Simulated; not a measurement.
```
CELL_PARAMETERS angstrom
      3.20486     0.00000     0.00000
     -1.60243     2.77549     0.00000
      0.00000     0.00000    23.78912
ATOMIC_POSITIONS crystal
  B  0.00000 0.00000 0.00009
  P  0.00000 0.00000 0.08362
  B  0.66667 0.33333 0.11151
  P  0.66667 0.33333 0.19412
  B  0.33333 0.66667 0.22187
  P  0.33333 0.66667 0.30546
  B  0.66667 0.33333 0.33342
  P  0.66667 0.33333 0.41695
  B  0.33333 0.66667 0.44484
  P  0.33333 0.66667 0.52745
  B  0.00000 0.00000 0.55521
  P  0.00000 0.00000 0.63880
  B  0.33333 0.66667 0.66675
  P  0.33333 0.66667 0.75028
  B  0.00000 0.00000 0.77817
  P  0.00000 0.00000 0.86078
  B  0.66667 0.33333 0.88854
  P  0.66667 0.33333 0.97213
```

Computed with PBE (plane waves to 420 eV, PAW). Scalar-relativistic, without spin–orbit coupling; PBE gaps are too small against experiment. Its k-point mesh 9×9×2, Fermi–Dirac width 0.01 eV.

### Question
Which polytype is this, and how does it compare with the cubic form?

### Answer
BP 9R (hch), stacking ACBCBABAC, hexagonality 67 %, space group R3m (a stacking that need not occur in nature); +5.2 meV/atom against 3C, layer spacing over a = 0.8248 (ideal 0.8165), PBE gap 1.28 eV.
